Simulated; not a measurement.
A periodic model of amorphous Si28C16N28 on hcp Ru (0001): The frame is taken from a snapshot of dynamics held at 1440 K (mean kinetic temperature of the stretch 1433 K), run with the CHGNet potential and a short-range wall. N atoms were pushed apart under 1.9 Å during the dynamics, to hinder bonds among them. The film was packed at a set density and make-up, and crystal atoms are held in the hot stages. The stretch lasted under a few ps.

```yaml
crystal:
  lattice:
    - [8.16420, 0.00000, 0.00000]
    - [0.00000, 9.42721, 0.00000]
    - [0.00000, 0.00000, 21.66046]
  atoms:
    - { symbol: Ru, position: [0.11889, 0.05953, 0.97090] }
    - { symbol: Ru, position: [0.97644, 0.32666, 0.99566] }
    - { symbol: Ru, position: [0.15353, 0.56574, 0.01538] }
    - { symbol: Ru, position: [0.95630, 0.78304, 0.00504] }
    - { symbol: Ru, position: [0.41828, 0.07833, 0.01046] }
    - { symbol: Ru, position: [0.32606, 0.32936, 0.98620] }
    - { symbol: Ru, position: [0.45793, 0.57101, 0.99087] }
    - { symbol: Ru, position: [0.26341, 0.81109, 0.01395] }
    - { symbol: Ru, position: [0.80337, 0.07783, 0.98996] }
    - { symbol: Ru, position: [0.64079, 0.32818, 0.99848] }
    - { symbol: Ru, position: [0.75374, 0.57448, 0.02984] }
    - { symbol: Ru, position: [0.59487, 0.80807, 0.01405] }
    - { symbol: Ru, position: [0.00004, 0.13732, 0.09950] }
    - { symbol: Ru, position: [0.14515, 0.41689, 0.10503] }
    - { symbol: Ru, position: [0.99480, 0.67805, 0.11414] }
    - { symbol: Ru, position: [0.17697, 0.91503, 0.12731] }
    - { symbol: Ru, position: [0.33507, 0.15107, 0.11834] }
    - { symbol: Ru, position: [0.52103, 0.41835, 0.10482] }
    - { symbol: Ru, position: [0.30870, 0.66790, 0.11600] }
    - { symbol: Ru, position: [0.52523, 0.94235, 0.11607] }
    - { symbol: Ru, position: [0.65544, 0.16279, 0.12127] }
    - { symbol: Ru, position: [0.83642, 0.39857, 0.11590] }
    - { symbol: Ru, position: [0.63428, 0.70619, 0.13292] }
    - { symbol: Ru, position: [0.85016, 0.91163, 0.08667] }
    - { symbol: Ru, position: [0.15671, 0.07285, 0.21840] }
    - { symbol: Ru, position: [0.98967, 0.30001, 0.22785] }
    - { symbol: Ru, position: [0.16065, 0.53510, 0.20263] }
    - { symbol: Ru, position: [0.95294, 0.82616, 0.20065] }
    - { symbol: Ru, position: [0.48228, 0.08997, 0.22573] }
    - { symbol: Ru, position: [0.34627, 0.32520, 0.19075] }
    - { symbol: Ru, position: [0.47436, 0.58641, 0.20711] }
    - { symbol: Ru, position: [0.35308, 0.82862, 0.22083] }
    - { symbol: Ru, position: [0.83435, 0.07529, 0.19448] }
    - { symbol: Ru, position: [0.67454, 0.32863, 0.21449] }
    - { symbol: Ru, position: [0.80824, 0.56046, 0.20171] }
    - { symbol: Ru, position: [0.64645, 0.84959, 0.22739] }
    - { symbol: Ru, position: [0.98075, 0.18528, 0.36111] }
    - { symbol: Ru, position: [0.12327, 0.44012, 0.35601] }
    - { symbol: Ru, position: [0.00772, 0.65197, 0.29710] }
    - { symbol: Ru, position: [0.10786, 0.93170, 0.31131] }
    - { symbol: Ru, position: [0.23416, 0.19259, 0.30171] }
    - { symbol: Ru, position: [0.47888, 0.38329, 0.30637] }
    - { symbol: Ru, position: [0.32003, 0.66863, 0.32107] }
    - { symbol: Ru, position: [0.46568, 0.92350, 0.33258] }
    - { symbol: Ru, position: [0.70724, 0.12376, 0.31030] }
    - { symbol: Ru, position: [0.78617, 0.40009, 0.34192] }
    - { symbol: Ru, position: [0.63298, 0.62307, 0.31062] }
    - { symbol: Ru, position: [0.83971, 0.89073, 0.33634] }
    - { symbol: Si, position: [0.63085, 0.55362, 0.90921] }
    - { symbol: Si, position: [0.43606, 0.77701, 0.90160] }
    - { symbol: Si, position: [0.50213, 0.27202, 0.90105] }
    - { symbol: Si, position: [0.65650, 0.04537, 0.89869] }
    - { symbol: Si, position: [0.72357, 0.23144, 0.57906] }
    - { symbol: Si, position: [0.10760, 0.28209, 0.55505] }
    - { symbol: Si, position: [0.60130, 0.93608, 0.55488] }
    - { symbol: Si, position: [0.11569, 0.73655, 0.91212] }
    - { symbol: Si, position: [0.16877, 0.70951, 0.40869] }
    - { symbol: Si, position: [0.43702, 0.19843, 0.51441] }
    - { symbol: Si, position: [0.55646, 0.11919, 0.77409] }
    - { symbol: Si, position: [0.46792, 0.17666, 0.37244] }
    - { symbol: Si, position: [0.28889, 0.24704, 0.71394] }
    - { symbol: Si, position: [0.30091, 0.47682, 0.89653] }
    - { symbol: Si, position: [0.65328, 0.93505, 0.41409] }
    - { symbol: Si, position: [0.88987, 0.05121, 0.53949] }
    - { symbol: Si, position: [0.32605, 0.83440, 0.63604] }
    - { symbol: Si, position: [0.16439, 0.64025, 0.54993] }
    - { symbol: Si, position: [0.22828, 0.95973, 0.52530] }
    - { symbol: Si, position: [0.05713, 0.55447, 0.78922] }
    - { symbol: Si, position: [0.25616, 0.02123, 0.87563] }
    - { symbol: Si, position: [0.62678, 0.66168, 0.60425] }
    - { symbol: Si, position: [0.46344, 0.42657, 0.76794] }
    - { symbol: Si, position: [0.86681, 0.60924, 0.40200] }
    - { symbol: Si, position: [0.75950, 0.26943, 0.43584] }
    - { symbol: Si, position: [0.53904, 0.58628, 0.41638] }
    - { symbol: Si, position: [0.23627, 0.06928, 0.40126] }
    - { symbol: Si, position: [0.93234, 0.55466, 0.93565] }
    - { symbol: C, position: [0.17757, 0.06884, 0.63057] }
    - { symbol: C, position: [0.17997, 0.56469, 0.47029] }
    - { symbol: C, position: [0.80592, 0.96423, 0.82674] }
    - { symbol: C, position: [0.53649, 0.34134, 0.56358] }
    - { symbol: C, position: [0.96026, 0.37946, 0.61208] }
    - { symbol: C, position: [0.92219, 0.23841, 0.91418] }
    - { symbol: C, position: [0.72298, 0.56435, 0.76733] }
    - { symbol: C, position: [0.53827, 0.76237, 0.37658] }
    - { symbol: C, position: [0.08532, 0.07935, 0.56791] }
    - { symbol: C, position: [0.27603, 0.46774, 0.27838] }
    - { symbol: C, position: [0.21732, 0.16051, 0.03755] }
    - { symbol: C, position: [0.23174, 0.42898, 0.45350] }
    - { symbol: C, position: [0.20147, 0.09090, 0.76260] }
    - { symbol: C, position: [0.46860, 0.47871, 0.57869] }
    - { symbol: C, position: [0.97110, 0.54890, 0.60297] }
    - { symbol: C, position: [0.17819, 0.68744, 0.74275] }
    - { symbol: N, position: [0.72840, 0.06411, 0.59587] }
    - { symbol: N, position: [0.84348, 0.22327, 0.50398] }
    - { symbol: N, position: [0.23862, 0.31716, 0.49414] }
    - { symbol: N, position: [0.86891, 0.30085, 0.64127] }
    - { symbol: N, position: [0.58693, 0.58043, 0.73993] }
    - { symbol: N, position: [0.23676, 0.97195, 0.66700] }
    - { symbol: N, position: [0.85342, 0.20737, 0.86756] }
    - { symbol: N, position: [0.45795, 0.10055, 0.85145] }
    - { symbol: N, position: [0.44202, 0.39151, 0.84937] }
    - { symbol: N, position: [0.50478, 0.25775, 0.72731] }
    - { symbol: N, position: [0.74397, 0.99213, 0.77830] }
    - { symbol: N, position: [0.25683, 0.72432, 0.69972] }
    - { symbol: N, position: [0.52892, 0.82448, 0.60959] }
    - { symbol: N, position: [0.26423, 0.83536, 0.87445] }
    - { symbol: N, position: [0.73084, 0.92603, 0.49581] }
    - { symbol: N, position: [0.84856, 0.49256, 0.77764] }
    - { symbol: N, position: [0.54799, 0.20640, 0.44258] }
    - { symbol: N, position: [0.84592, 0.62215, 0.61640] }
    - { symbol: N, position: [0.20618, 0.21456, 0.63819] }
    - { symbol: N, position: [0.20423, 0.90396, 0.44787] }
    - { symbol: N, position: [0.23269, 0.41992, 0.76127] }
    - { symbol: N, position: [0.52902, 0.90581, 0.94013] }
    - { symbol: N, position: [0.72879, 0.47745, 0.44014] }
    - { symbol: N, position: [0.14852, 0.06772, 0.81306] }
    - { symbol: N, position: [0.42530, 0.03366, 0.52673] }
    - { symbol: N, position: [0.22188, 0.80631, 0.56240] }
    - { symbol: N, position: [0.32955, 0.52794, 0.59104] }
    - { symbol: N, position: [0.13307, 0.56674, 0.86493] }
```

These are PBE, scalar-relativistic without spin-orbit coupling (plane waves to 420 eV, PAW) values and carry that method's errors. Sampling: a 2×2×1 Γ-centred mesh; Fermi-Dirac width 0.1 eV; no spin polarisation.

Question: What static pressure (without the ions' kinetic part) does the frame have on this sampling and cutoff?

Answer: 1.73 GPa

Question: Predict the force on each atom.

Answer: 
```tsv
atom	Fx	Fy	Fz
Ru1	-1.75	-0.06	0.02
Ru2	-0.83	-0.20	-0.35
Ru3	-1.05	-0.27	-0.52
Ru4	-0.44	0.32	-2.73
Ru5	3.55	-2.81	-0.84
Ru6	-1.93	-0.31	0.09
Ru7	-1.02	1.29	-0.18
Ru8	1.37	1.61	-0.34
Ru9	0.14	0.22	1.60
Ru10	0.72	-0.78	-0.02
Ru11	1.10	-0.62	0.33
Ru12	1.76	1.29	2.44
Ru13	1.12	2.21	-0.42
Ru14	0.26	-1.94	-0.67
Ru15	-0.77	-2.14	-1.41
Ru16	-0.08	-1.54	-1.69
Ru17	-0.98	-0.02	-1.57
Ru18	-0.57	0.89	-0.75
Ru19	1.03	-0.24	-0.72
Ru20	-1.86	-1.94	0.00
Ru21	0.40	1.95	-3.03
Ru22	0.38	-1.18	-1.27
Ru23	1.25	-1.15	-3.30
Ru24	-1.91	0.82	0.67
Ru25	-2.09	-0.97	-4.29
Ru26	-0.29	0.78	0.64
Ru27	-0.81	2.33	2.01
Ru28	1.02	0.54	2.72
Ru29	0.59	-0.67	0.26
Ru30	-0.57	1.73	3.23
Ru31	0.67	-2.46	1.61
Ru32	-2.82	0.84	-0.39
Ru33	-0.12	-1.21	2.76
Ru34	-0.39	-0.87	0.47
Ru35	1.72	1.79	2.04
Ru36	1.80	1.09	1.26
Ru37	-0.30	-0.98	0.04
Ru38	1.40	-1.70	-0.16
Ru39	-2.15	0.79	0.18
Ru40	2.16	-0.84	0.01
Ru41	1.71	2.41	2.41
Ru42	-0.09	-0.40	0.09
Ru43	0.58	-0.20	0.17
Ru44	-0.28	2.30	-0.80
Ru45	-0.28	1.20	-0.24
Ru46	1.04	-0.19	-1.11
Ru47	2.07	2.08	0.28
Ru48	-1.42	-1.28	-0.69
Si49	1.56	0.29	0.09
Si50	2.76	-4.13	1.26
Si51	-0.15	-2.11	2.75
Si52	0.08	-2.02	0.84
Si53	0.00	5.65	1.05
Si54	-0.41	-0.21	1.25
Si55	-0.30	3.72	0.74
Si56	-0.24	0.63	1.00
Si57	-0.22	1.55	0.66
Si58	0.34	7.83	-3.20
Si59	-1.07	-3.10	0.28
Si60	0.87	0.38	-1.64
Si61	-2.23	0.67	0.28
Si62	-0.33	-0.19	2.58
Si63	1.75	-0.14	1.42
Si64	-4.26	-0.72	-2.61
Si65	-0.99	-2.41	-0.48
Si66	0.46	-4.88	1.36
Si67	-0.11	-0.26	-3.92
Si68	2.28	-2.64	-0.87
Si69	1.01	0.10	3.19
Si70	2.92	-3.30	-0.59
Si71	-2.26	0.65	0.58
Si72	0.20	-0.10	-0.89
Si73	-1.32	1.10	-0.95
Si74	-0.15	-1.83	-0.06
Si75	-3.02	-2.93	0.07
Si76	-1.34	-1.17	1.36
C77	-0.39	3.81	-0.52
C78	0.04	1.32	0.33
C79	-0.63	-0.55	2.72
C80	0.50	-0.52	0.73
C81	2.45	3.36	-2.31
C82	0.96	0.45	2.09
C83	-0.51	-1.85	-1.60
C84	0.17	-1.51	0.44
C85	2.64	-1.08	0.10
C86	-1.29	0.05	0.68
C87	-1.20	1.28	-0.06
C88	-1.22	0.42	-0.54
C89	1.07	2.54	-1.19
C90	1.67	-1.56	0.43
C91	0.76	-0.11	-0.10
C92	-0.15	-0.42	-0.09
N93	-0.72	-3.60	-0.22
N94	1.35	-1.28	3.58
N95	0.89	-1.52	0.69
N96	-3.20	-0.66	-0.34
N97	-0.30	-0.94	1.64
N98	-0.52	1.57	-0.60
N99	-0.89	0.00	-1.53
N100	2.50	0.87	0.63
N101	0.98	2.61	-3.69
N102	-0.94	2.73	0.54
N103	-1.05	1.24	-3.12
N104	0.47	0.29	-0.81
N105	-0.43	-1.50	1.74
N106	-2.14	1.02	-2.92
N107	1.20	-0.44	-1.73
N108	2.22	2.22	0.42
N109	1.62	0.87	2.38
N110	-2.90	1.72	-0.10
N111	1.28	-1.21	1.33
N112	-0.53	-0.12	0.13
N113	1.05	-1.23	-2.03
N114	1.45	3.18	-1.46
N115	0.20	0.68	-0.95
N116	-1.41	-0.46	-1.85
N117	-0.84	-4.90	2.65
N118	0.35	-0.65	3.05
N119	-2.37	1.39	-0.88
N120	-1.02	0.51	-1.08
```
(forces in eV/Å)
